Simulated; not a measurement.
A self-consistent single point of zinc-blende MgS (not the stable rock-salt phase) with the unnamed code. The displaced Mg atom lowers the symmetry from F-43m to Imm2; the cell has 2 atoms.

Level of theory: LDA (PW92), default PAW files made with PBE (plane waves; the unnamed code).

The change in words: 1 x 1 x 1 supercell, one Mg atom moved by 0.02 angstrom along z; scf.occupations.method: fixed → fermi_dirac; scf.occupations.width: default → 0.05 eV. Reference geometry:
```xyz
2
Lattice="0.0000 2.8473 2.8473 2.8473 0.0000 2.8473 2.8473 2.8473 0.0000" Properties=species:S:1:pos:R:3 pbc="T T T"
Mg     0.0000     0.0000     0.0000
S      4.2709     4.2709     4.2709
```

Reference input (self-consistent single point, DFT, LDA (PW92), plane waves, default PAW files made with PBE): basis.ecutwfc = 420 eV; kpoints.mp_grid.grid = 8 8 8; hamiltonian.xc = lda; hamiltonian.pseudopotentials = {kind: paw} (the program's default PAW files); scf.occupations.method = fixed. This run's input differs from it in these lines:

```diff
@@ -7,3 +7,3 @@
   atoms:
-    - { symbol: Mg, position: [0.000000, 0.000000, 0.000000] }
+    - { symbol: Mg, position: [0.003512, 0.003512, -0.003512] }
     - { symbol: S, position: [0.750000, 0.750000, 0.750000] }
@@ -20,3 +20,4 @@
   occupations:
-    method: fixed
+    method: fermi_dirac
+    width: 0.05
 output:
```

Output, abridged:

```
SCF iter   1: F=—  HF=-2773.988654 eV  |F-HF|=—  |Δ(HF+E_count)|=         —  Δρ=5.85e-3  dr2=1.19e-2  ethr=1.77e-3  ⟨swp⟩=6.6  Hψ=7110  notcnv=0
all-band conjugate gradients solve this SCF's bands
preconditioner: auto → none
SCF iter   2: F=—  HF=-2773.981307 eV  |F-HF|=—  |Δ(HF+E_count)|=   7.35e-3  Δρ=2.34e-3  dr2=1.33e-3  ethr=7.43e-5  ⟨swp⟩=2.8  Hψ=2850  notcnv=0
SCF iter   3: F=—  HF=-2773.980664 eV  |F-HF|=—  |Δ(HF+E_count)|=   6.43e-4  Δρ=4.14e-4  dr2=6.99e-5  ethr=8.33e-6  ⟨swp⟩=2.0  Hψ=1520  notcnv=0
SCF iter   4: F=—  HF=-2773.980647 eV  |F-HF|=—  |Δ(HF+E_count)|=   1.68e-5  Δρ=9.72e-5  dr2=3.30e-6  ethr=4.37e-7  ⟨swp⟩=2.0  Hψ=1379  notcnv=0
SCF iter   5: F=—  HF=-2773.980646 eV  |F-HF|=—  |Δ(HF+E_count)|=   8.65e-7  Δρ=1.46e-5  dr2=1.38e-7  ethr=2.07e-8  ⟨swp⟩=2.0  Hψ=1520  notcnv=0
SCF iter   6: F=-2773.980646 eV  HF=-2773.980646 eV  |F-HF|=1.23e-9  |Δ(HF+E_count)|=   2.16e-8  Δρ=3.65e-6  dr2=4.68e-9  ethr=6.25e-10  ⟨swp⟩=4.4  Hψ=3950  notcnv=0
SCF 1 converged in 6 iterations: F = -2773.980646 eV  dr2 = 4.68e-9
Free energy (F): -2773.980646 eV
Internal energy: -2773.980646 eV  (E = F + TS)
E sigma→0 (E₀):  -2773.980646 eV
Fermi energy:    4.394743 eV
--- Forces (eV/Å), atoms counted from 1 ---
  atom   1  Mg    -0.00000000    -0.00000000    -0.10112139
  atom   2  S      0.00000000     0.00000000     0.10112333
--- Stress (GPa, compression-positive) ---
       -2.940061      -0.347199      -0.000000
       -0.347199      -2.940061       0.000000
       -0.000000       0.000000      -2.951932
  P = ⅓ Tr σ = -2.9440 GPa (-29.440 kbar)
  The stress holds the Pulay correction. Without it, at fixed plane waves, as pw.x and ABINIT print it: P = -2.9506 GPa
```

The run converged in 6 iterations. Against the reference run the free energy is nearly the same (within 1 meV/atom), the pressure hardly changes (-2.95 to -2.94 GPa), the largest force goes from 0.000 to 0.101 eV/Å and the gap on the mesh goes from 3.100 to 3.075 eV.

The starting cell comes from a database of computed structures (which also holds hypothetical and non-ambient phases and stackings), without a prior relaxation at this level. Its lattice was rescaled by up to half a per cent. For this run, on top of that: 1 x 1 x 1 supercell, one Mg atom moved by 0.02 angstrom along z. The unnamed code's pressure includes its estimate of the finite-basis (Pulay) stress.

Keys are those of the unnamed code.
